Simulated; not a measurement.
# Effect of x(Hf) = 0.75, 12 atoms, I-42m on ZrO2

Base system: ZrO₂ (space group P4_2/nmc, No. 137; a = 3.5844 Å, c = 5.1771 Å).

The other end (x = 1) is HfO2 (space group P4_2/nmc, No. 137): 10.96 Å³/atom, gap 4.57 eV; this end may not be an ambient phase.

Perturbation: Hf replaces 75.0 % of the Zr, ordered in a cell of 12 atoms (starting symmetry I-42m) and fully relaxed.

Calculations: PBEsol, no spin-orbit coupling. k-mesh 9×9×9 (Γ-centred); smearing 0.05 eV (Fermi–Dirac), for the changed cell.

| quantity | base | changed | shift |
|---|---|---|---|
| density | 6.15 g/cm³ | 9.50 g/cm³ | +3.35 g/cm³ |
| shortest interatomic distance | 2.074 Å | 2.061 Å | -0.013 Å |
| band gap | 4.00 eV | 4.39 eV | +0.397 eV |
| gap character (in this cell's own zone, which can be folded) | – | direct at Γ | – |
| valence-band top at Γ (three highest levels, from the VBM) | – | 0.00, -0.02, -0.09 eV | – |
| mixing energy | – | 0 meV/atom | – |
| deviation of the volume from the linear (Vegard-type) interpolation | – | 0.0 % | – |
| bowing parameter b of this ordering, from Eg = [1−x] Eg[0] + x Eg[1] − b x [1−x] | – | 0.2 eV | – |

Each cell is one ordered arrangement of few atoms, which overstates ordering effects compared with a random alloy. Spin-orbit coupling, missing from the scalar runs, can matter with Hf. Whether these cells are dynamically stable was not tested. This is not the structure that ZrO2 has at room temperature and ambient pressure. This is not the structure that HfO2 has at room temperature and ambient pressure. k-point labels follow each cell's own Brillouin zone.
